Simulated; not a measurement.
## LiNbO3, point defects

Start from a 20-atom supercell of LiNbO₃ (space group R3c, No. 161) at its relaxed geometry.

```xyz
20
Lattice="5.1342 0.0000 0.0000 0.0000 5.9285 4.6088 0.0000 -2.9642 4.6088" Properties=species:S:1:pos:R:3 pbc="T T T"
Li     0.0000     2.9642     5.1046
Li     2.5671    -1.4821     5.1046
Li     0.0000     0.0000     2.8002
Li     2.5671     1.4821     7.4091
Nb     0.0000     2.9642     9.0090
Nb     2.5671     1.4821     4.4002
Nb     0.0000     0.0000     6.7046
Nb     2.5671     4.4463     6.7046
O      4.4904     4.3987     3.5132
O      1.9233    -0.0476     3.5132
O      1.5642     2.8045     3.5132
O      4.1313    -1.6418     3.5132
O      4.2138     1.6894     3.5132
O      1.6467     3.1716     8.1221
O      1.0029     1.3224     5.8176
O      3.5700    -0.1597     1.2088
O      0.6438     1.4345     1.2088
O      3.2109     2.9166     5.8176
O      3.4875     0.2073     5.8176
O      0.9204     4.6537     5.8176
```

One neutral defect a cell, atoms relaxed at fixed cell.

Level of theory: PBEsol, no SOC, earlier PAW set.

```csv
case,gap of the supercell,largest displacement of a host atom from its site in the perfect cell,total moment of the cell
perfect supercell,3.53 eV,–,–
"Cs on a Li site, symmetric start",2.24 eV,0.62 Å,0.0 μB
Si on a Nb site,0.06 eV,?,?
"Li on a Nb site (antisite), symmetric start",0.09 eV,0.67 Å,4.0 μB
```

Question: Some entries are withheld; estimate them.

Answer: 
- Si on a Nb site, largest displacement of a host atom from its site in the perfect cell: 0.31 Å
- Si on a Nb site, total moment of the cell: 1.0 μB

LiNbO₃ itself is non-magnetic; the moments come from the holes left where Si or Li replaces Nb. The magnetic state is the one reached from the starting moments, and the antisite's several holes may also couple in other ways. In so small a cell the defect repeats every few ångströms: this is an ordered compound, not a dilute defect. Defects with a symmetric start began on the ideal sites, but the shape of the supercell already breaks the threefold axis, so no symmetry held the atoms as they relaxed; Si on a Nb site started slightly shaken. The starting moment died away for Cs on a Li site, as expected: Cs⁺ replaces Li⁺ and leaves no unpaired electron.
